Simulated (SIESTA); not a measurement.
# Converging the cutoff of the real-space grid: Li3YBi2 (P3m1, 6 atoms in the cell)

```yaml
crystal:
  lattice:
    - [4.61481, 0.00000, 0.00000]
    - [-2.30741, 3.99654, 0.00000]
    - [0.00000, 0.00000, 7.28770]
  atoms:
    - { symbol: Li, position: [0.66667, 0.33333, 0.35780] }
    - { symbol: Li, position: [0.33333, 0.66667, 0.64906] }
    - { symbol: Li, position: [0.00000, 0.00000, 0.50000] }
    - { symbol: Y, position: [0.00000, 0.00000, 0.00000] }
    - { symbol: Bi, position: [0.66667, 0.33333, 0.75259] }
    - { symbol: Bi, position: [0.33333, 0.66667, 0.24741] }
```

Method: GGA PBEsol, numerical atomic orbitals DZP, PseudoDojo PBEsol standard norm-conserving potentials (rewritten from UPF to PSML) run with SIESTA 5.4.2.

Base settings: XC.functional = GGA; XC.authors = PBEsol; potentials = PseudoDojo PBEsol standard; PAO.BasisSize = DZP; PAO.EnergyShift = 0.01 Ry; MeshCutoff = 400 Ry; kgrid.MonkhorstPack = 3 3 2; OccupationFunction = MP; OccupationMPOrder = 0; ElectronicTemperature = 1160.45 K.

The second cell is the first with its lattice scaled by 0.98. The cutoffs given as used are the first cell's; SIESTA picks the second cell's grid anew, so its number of points can differ at the same MeshCutoff.

The k-mesh stays at the base's, so the ladder's end is converged at best in this setting alone.

Only quantities that move along the ladder and can be compared are tabulated.

The starting cell comes from a database of computed structures (which also holds hypothetical and non-ambient phases and stackings), without a prior relaxation at this level. Its lattice was rescaled by up to half a per cent. One atom was moved a little off its site on purpose. Values carry the incompleteness of an atom-centred basis. Without a gap this k-mesh is coarse (it stands for a supercell whose shortest vector is 14 Å).

Steps (MeshCutoff): 140 Ry (152 Ry used); 160 Ry (177 Ry used); 180 Ry (187 Ry used); 220 Ry (224 Ry used); 280 Ry (333 Ry used); 360 Ry (399 Ry used); 400 Ry (422 Ry used); 480 Ry (505 Ry used); 600 Ry (607 Ry used); 800 Ry (853 Ry used); 960 Ry (1079 Ry used).

### Question
What is the coarsest MeshCutoff that holds the pressure within 0.05 GPa of the last step, with all finer ones?

### Answer
280 Ry (333 Ry used); the step before is off by 0.08 GPa.

### Question
What is the coarsest MeshCutoff that holds the energy of the compressed cell less the first within 1 meV/atom of the last step, with all finer ones?

### Answer
360 Ry (399 Ry used); the step before is off by 1.7 meV/atom.

### Question
What is the coarsest MeshCutoff that holds the free energy within 0.5 meV/atom of the last step, with all finer ones?

### Answer
600 Ry (607 Ry used); the step before is off by 0.58 meV/atom.

| MeshCutoff | free energy less the last step's (meV/atom) | energy of the compressed cell less the first (meV/atom) | pressure (GPa) |
|---|---|---|---|
| 140 Ry (152 Ry used) | -16.81 | 8.34 | -0.36 |
| 160 Ry (177 Ry used) | -11.38 | 4.15 | -0.40 |
| 180 Ry (187 Ry used) | -6.84 | 3.23 | -0.48 |
| 220 Ry (224 Ry used) | -5.67 | 6.70 | -0.47 |
| 280 Ry (333 Ry used) | -1.35 | 4.92 | -0.54 |
| 360 Ry (399 Ry used) | -1.16 | 6.79 | -0.53 |
| 400 Ry (422 Ry used) | -0.94 | 6.57 | -0.54 |
| 480 Ry (505 Ry used) | -0.58 | 6.71 | -0.54 |
| 600 Ry (607 Ry used) | -0.29 | 6.70 | -0.55 |
| 800 Ry (853 Ry used) | -0.06 | 6.67 | -0.55 |
| 960 Ry (1079 Ry used) | 0.00 | 6.66 | -0.55 |

The energy difference between the two cells stays within 1 meV/atom of the last step's from 360 Ry on, the total only from 400 Ry on: on these finer grids much of the error is common to both cells and cancels. At 280 Ry it doesn't: the compressed cell gets fewer grid points than the first, and the difference is off by more than the first cell's total.
